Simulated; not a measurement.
Consider the formation energy of ZrO (P-62m) from the elements. Reaction: Zr (hcp) + 1/2 O2 (gas) → ZrO (P-62m). The sign is products less reactants. The value is per atom of the solid.

ZrO (P-62m), 6 atoms in the cell; this is a structure built by hand that this text hasn't matched to a measured one; metallic (partly filled levels) with PBE, k-point mesh 10×12×12 on the run's own vectors.
```xyz
6
Lattice="0.0000 0.0000 3.1970 5.3125 0.0000 0.0000 -2.6562 4.6007 0.0000" Properties=species:S:1:pos:R:3 pbc="T T T"
Zr     0.0000     0.0000     0.0000
Zr     0.0000     3.0672     1.5985
Zr     2.6562     1.5336     1.5985
O      2.1519     0.0000     0.0000
O      1.5803     2.7371     0.0000
O     -1.0760     1.8636     0.0000
```

Zr (hcp, P6₃/mmc), 2 atoms in the cell, k-point mesh 24×24×12 on the run's own vectors. Conventional cell: a = b = 3.2306 Å, c = 5.1778 Å, α = β = 90.00°, γ = 120.00°.

An isolated O2 molecule (triplet) in a box of 11 × 11 × 13 Å.

Plane-wave PAW calculations with the program, its default PAW set, cutoff 420 eV, 500 eV for r2SCAN. The structures are at rest with PBE; other levels are single points on them. Neutral cells; Fermi-Dirac smearing of at most 0.10 eV in the solids, energies taken to zero width. The lattices are those relaxed with PBE, so at other levels the solids can be strained, which adds to the spread. A dispersion term (D3(BJ), or D4 for r2SCAN) was computed beside these levels and is taken off wherever the name lacks it. Static lattices, no vibrational contributions. No structure search was made; lower ones may exist.

What value does PBE give?

-2.65 eV/atom, for Zr (hcp) + 1/2 O2 (gas) → ZrO (P-62m).

List the value at the remaining levels and say how far they part.


```json
[
 {"Functional": "r2SCAN", "value (eV/atom)": "-2.91", "less PBE": "-0.26"}
]
```

The levels shown span 0.26 eV/atom, from r2SCAN (-2.91) to PBE (-2.65).
